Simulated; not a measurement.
Starting geometry of a relaxation of a model of amorphous Al4P12O36, as a machine-learned potential (CHGNet) left it. It is a model cell: composition and starting density were chosen by hand, and all elements were melted together.

```xyz
52
Lattice="8.9570 0.0000 0.0000 0.0000 8.9570 0.0000 0.0000 0.0000 8.9570" Properties=species:S:1:pos:R:3 pbc="T T T"
Al     1.6644     8.8935     1.3271
Al     6.3419     2.4294     0.7062
Al     5.6511     5.8035     0.6209
Al     5.5939     4.0673     3.0685
P      7.8185     5.8606     4.4552
P      3.3312     5.1104     4.6899
P      5.7667     5.7061     6.3708
P      1.4179     7.7865     7.3651
P      4.8654     1.0873     4.2178
P      7.5760     2.0041     4.4064
P      1.3032     7.5202     4.3357
P      0.2481     2.4786     2.1524
P      7.2783     3.2839     7.0337
P      8.8876     6.5987     0.3538
P      2.5945     5.3706     8.6349
P      4.7728     8.6742     1.6081
O      4.2002     0.8018     5.4870
O      1.2220     5.6914     0.4972
O      3.7564     5.7444     0.5692
O      0.5400     3.8823     2.4477
O      6.8695     6.5651     5.6616
O      6.9776     3.2174     3.7855
O      0.0214     7.0831     7.7326
O      4.3935     5.9597     5.6745
O      8.7338     7.1773     4.0873
O      8.2769     4.1246     7.6797
O      4.1364     5.0466     3.3954
O      7.9128     2.2741     5.9277
O      5.6943     6.1100     7.7994
O      6.1160     4.1631     6.1850
O      6.3931     2.3863     7.8979
O      0.2188     7.8392     1.1966
O      2.7648     3.9320     5.3161
O      4.7006     2.3972     3.4553
O      1.6252     0.0379     8.2037
O      4.6643     8.8122     3.1988
O      8.8741     1.6173     3.6594
O      1.3996     1.6222     1.6204
O      5.7673     4.0464     1.2799
O      1.7385     8.4702     3.2913
O      5.3896     0.9990     1.0590
O      3.3519     8.4905     1.1060
O      5.6265     7.4479     1.3559
O      2.4852     6.6504     7.4918
O      1.3238     8.1626     5.8184
O      6.5512     0.8236     4.4002
O      7.9400     2.1217     1.3392
O      8.7026     4.8620     5.0454
O      2.2226     6.2775     4.4236
O      7.5964     5.9361     0.6179
O      2.5659     4.0800     7.9542
O      6.7848     5.6436     3.3663
```

Level of theory: PBE, scalar-relativistic without spin-orbit coupling (plane waves to 420 eV, PAW). Sampling: the zone centre alone; Fermi-Dirac width 0.02 eV; no spin polarisation. The cell may change its volume and shape.

Cut-offs for bonds: Al-Al 2.66 Å, Al-P 2.51 Å, Al-O 2.24 Å, P-P 2.50 Å, P-O 2.02 Å, O-O 1.58 Å. Two cations that share two anions don't count as bonded, nor two that share one unless they lie closer than Al-Al 2.59 Å, Al-P 2.44 Å, P-P 2.29 Å.

### Question
What does the relaxation do?

### Answer
The energy falls by 33 meV/atom in 49 steps, and the largest force component goes from 0.57 to 0.014 eV/Å. The calculation finished and met its thresholds. The volume changes by +7.2 %, to 770.2 Å³ (the energy change holds a step of up to some meV/atom where a fresh plane-wave basis is taken at the new cell). Stress components of up to 0.0 GPa stay. Mean coordination at one set of cut-offs (metal atoms count anions alone where O, N, F or Cl are present): Al 4.75 to 5.25, P 4.00 to 4.00, O 1.86 to 1.92. A later run seeded with moments lost them.

### Question
Which 12 atoms move most, and how (Å, apart from the cell's own change and a common shift)?

### Answer

| atom | dx | dy | dz |
|---|---|---|---|
| O17 | -1.03 | 0.37 | -2.36 |
| O35 | 1.37 | -0.80 | -0.90 |
| O51 | 0.97 | -0.22 | 1.04 |
| O46 | -1.11 | 0.67 | 0.14 |
| O38 | -0.95 | -0.71 | 0.48 |
| P9 | -0.29 | 0.44 | -1.14 |
| O34 | 0.06 | 0.42 | -1.12 |
| Al1 | 0.25 | 0.06 | 1.17 |
| O36 | 0.70 | 0.54 | -0.71 |
| O23 | 0.73 | 0.40 | 0.64 |
| O32 | 0.74 | -0.39 | 0.58 |
| O37 | -0.93 | -0.19 | 0.26 |
